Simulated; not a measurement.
Slab thickness and the (0001) surface of hexagonal WC: the same face, mesh and vacuum, all atoms relaxed in the 1x1 cell under the symmetry of the ideal cut; the real face may buckle or reconstruct. The top face ends in W and the bottom one in C; γ is the mean of the two.

Host crystal: hexagonal WC, a metal or without a clear band gap (PBE).

Level of theory: PBE (plane waves to 420 eV, PAW).

```tsv
atoms	thickness (Å)	γ (J/m²)	work function, top face (eV)	rough cost
4	4.0	(withheld)	(withheld)	around 22 core-seconds (rough)
6	6.8	(withheld)	4.98	roughly 40 core-seconds
8	9.7	4.68	4.98	roughly 120 core-seconds
10	12.5	4.69	4.97	roughly 70 core-seconds
12	15.3	4.69	4.96	roughly 90 core-seconds
16	21.0	4.69	4.96	around 3 core-minutes (rough)
20	26.7	4.69	4.96	about 5 core-minutes (a rough figure)
```

Task: Fill in the missing entries.

Result: 
- 4, γ (J/m²): 4.66
- 4, work function, top face (eV): 5.04
- 6, γ (J/m²): 4.67
